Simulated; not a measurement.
## A computed series for TiAl3: response to strain

Take TiAl3 (space group I4/mmm, No. 139) as the base.

```
TiAl3
1.0
   -1.92294     1.92294     4.30997
    1.92294    -1.92294     4.30997
    1.92294     1.92294    -4.30997
Al Ti
3 1
Direct
  0.50000   0.50000   0.00000
  0.75000   0.25000   0.50000
  0.25000   0.75000   0.50000
  0.00000   0.00000   0.00000
```

Cartesian axes are those of the cell as printed.

Strains are applied to the cell and any free atomic positions relax; under biaxial strain the out-of-plane vector relaxes too.

Method: PBE/PAW, no spin-orbit coupling.

Candidates:
(a) biaxial strain +1.91 %, plane normal [001], relaxed out of plane
(b) biaxial strain −1.20 %, plane normal [001], relaxed out of plane
(c) tensor shear ε_yz = +0.98 %
(d) biaxial strain +4.03 %, plane normal [001], relaxed out of plane
(e) biaxial strain +0.28 %, plane normal [001], relaxed out of plane

Notes on the quantities. energy relative to the base: free energy F.

Q: Order them by energy relative to the base, lowest first.

A: (e) biaxial strain +0.28 %, plane normal [001], relaxed out of plane (+0.2 meV/atom), (c) tensor shear ε_yz = +0.98 % (+1.8 meV/atom), (b) biaxial strain −1.20 %, plane normal [001], relaxed out of plane (+3.9 meV/atom), (a) biaxial strain +1.91 %, plane normal [001], relaxed out of plane (+8.9 meV/atom), (d) biaxial strain +4.03 %, plane normal [001], relaxed out of plane (+37 meV/atom)

Without a gap, meshes like the base's 17×17×17 leave anisotropic stresses uncertain by several tenths of a GPa, and small strain energies with them. Stability against distortions was not tested. All final runs are without spin polarisation.
